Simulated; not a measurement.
Start of a relaxation of Ir-slab on Ru-slab (a run towards one local minimum of the spacing) (facing atoms over hollows or bridges; layers strained to one cell):

```yaml
crystal:
  lattice:
    - [2.66752, 0.00000, 0.00000]
    - [-1.33376, 2.31014, 0.00000]
    - [0.00000, 0.00000, 33.30600]
  atoms:
    - { symbol: Ru, position: [0.33333, 0.66667, 0.27022] }
    - { symbol: Ru, position: [0.66667, 0.33333, 0.33432] }
    - { symbol: Ru, position: [0.33333, 0.66667, 0.39843] }
    - { symbol: Ru, position: [0.66667, 0.33333, 0.46253] }
    - { symbol: Ir, position: [0.00000, 0.00000, 0.53008] }
    - { symbol: Ir, position: [0.33333, 0.66667, 0.59665] }
    - { symbol: Ir, position: [0.66667, 0.33333, 0.66322] }
    - { symbol: Ir, position: [0.00000, 0.00000, 0.72978] }
```

Calculation: PBE+D3(BJ) (plane waves to 420 eV, PAW). Spin–orbit coupling is left out; the runs are not spin-polarised. Its k-point mesh 18×18×1, Fermi–Dirac width 0.05 eV. A dipole correction is on.

Held fixed: the whole cell; x and y of atoms 7, 8 are held; free forces relaxed under 0.012 eV/Å.

Q: What does it relax into, and how much energy is released?

A: The energy falls by 0.026 eV, and the end has space group P3m1, which the start had and the run cannot lower; the largest move of an atom within the cell is 0.031 Å (Ir5).

```yaml
crystal:
  lattice:
    - [2.66752, 0.00000, 0.00000]
    - [-1.33376, 2.31014, 0.00000]
    - [0.00000, 0.00000, 33.30600]
  atoms:
    - { symbol: Ru, position: [0.33333, 0.66667, 0.27107] }
    - { symbol: Ru, position: [0.66667, 0.33333, 0.33365] }
    - { symbol: Ru, position: [0.33333, 0.66667, 0.39788] }
    - { symbol: Ru, position: [0.66667, 0.33333, 0.46273] }
    - { symbol: Ir, position: [0.00000, 0.00000, 0.52915] }
    - { symbol: Ir, position: [0.33333, 0.66667, 0.59696] }
    - { symbol: Ir, position: [0.66667, 0.33333, 0.66373] }
    - { symbol: Ir, position: [0.00000, 0.00000, 0.73005] }
```
